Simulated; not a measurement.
```xyz
64
Lattice="11.8096 0.0004 -0.0002 0.0004 11.7987 -0.0003 -0.0002 -0.0003 11.8017" Properties=species:S:1:pos:R:3 pbc="T T T"
In     5.8491    -0.0304    -0.0320
In     8.8231     2.9803     0.0004
In     8.8574    -0.0023     2.9479
In     0.0574    -0.0290    -0.0235
In     2.9785     2.9478    -0.0321
Ga     5.8698     5.9275     0.0076
In     8.8325     8.8214    -0.0014
In     2.9542    -0.0538     2.9499
In     5.9010     2.9783     2.9195
In     8.8286     5.9014     2.9214
In     5.8509    -0.0261     5.9241
In     8.8599     2.9512     5.9041
In     8.8572     0.0024     8.8527
In     0.0319     5.9323    -0.0047
Ga     2.9893     8.8483    -0.0255
In     0.0067     2.9500     2.9514
In     2.9787     5.9603     2.9251
In     5.8479     8.8243     2.9283
In     0.0556    -0.0320     5.9333
In     2.9534     2.9175     5.9280
In     5.8719     5.9324     5.9043
In     8.8537     8.8487     5.8964
Ga     2.9560    -0.0650     8.8541
In     5.8725     2.9496     8.8779
In     8.8282     5.9011     8.8791
In     0.0551     8.8500     2.9460
In     0.0297     5.9242     5.8969
Ga     2.9486     8.8761     5.9352
In     0.0270     2.9200     8.8537
In     2.9797     5.9545     8.8768
In     5.8301     8.8488     8.8780
In     0.0816     8.8731     8.8510
P      7.3507     1.4552     1.4538
P     10.3486     4.4405     1.4666
P     10.3629     1.4545     4.4460
P      1.4997     1.4731     1.4811
P      4.4937     4.5092     1.3923
P      7.2814     7.2998     1.4056
P     10.3480    10.3098     1.4676
P      4.4275     1.4734     4.3980
P      7.3647     4.4403     4.4326
P     10.3351     7.3753     4.3962
P      7.3608     1.4760     7.3843
P     10.3490     4.4316     7.3910
P     10.3330     1.4752    10.3421
P      1.5673     7.4750     1.3755
P      4.3470    10.2410     1.3918
P      1.5060     4.4303     4.4132
P      4.3394     7.4759     4.5239
P      7.3484    10.3115     4.4108
P      1.5652     1.3713     7.4769
P      4.4188     4.4377     7.3887
P      7.3547     7.3934     7.3938
P     10.3452    10.3155     7.3900
P      4.3417     1.3752    10.2290
P      7.2642     4.5119    10.4086
P     10.3593     7.3933    10.3070
P      1.5618    10.2402     4.5097
P      1.5718     7.4512     7.3076
P      4.2767    10.3083     7.3892
P      1.4847     4.4393    10.3110
P      4.4287     7.3779    10.4822
P      7.3692    10.3169    10.3133
P      1.6533    10.3041    10.3307
```

The mixing enthalpy is taken against the end members in the zinc blende type, relaxed in the same cell and mesh.

Computed with PBE (plane waves to 420 eV, PAW). No spin–orbit coupling; PBE gaps are too small against experiment. Its k-point mesh 2×2×2 shifted by 0.5, 0.5, 0.5, Fermi–Dirac width 0.01 eV.

Question: Give the composition and order of this alloy cell, and its volume, bond lengths, mixing enthalpy and gap.

Answer: A 64-atom cell of (Ga,In)P started in the zinc blende structure, site fractions Ga 0.125, In 0.875, short-range order 0.00 among the nearest mixed sites of the first mixed sublattice (0 is random, a negative value favours unlike neighbours), space group P1 at the end.
```
Quantity                                                                                                Value
----------------------------------------------------------  -------------------------------------------------
volume per atom                                                                                      25.69 Å³
In–P bonds (within 1.22 times the sum of covalent radii)        2.575 Å on average, from 2.557 to 2.605 (112)
Ga–P bonds (within 1.22 times the sum of covalent radii)         2.426 Å on average, from 2.407 to 2.448 (16)
mixing enthalpy per site of the mixed sublattice                                                       16 meV
departure of the mean lattice parameter from Vegard's line  under 0.15 %, inside the noise of the relaxations
PBE gap over the mesh and listed points off it                                                        0.52 eV
```
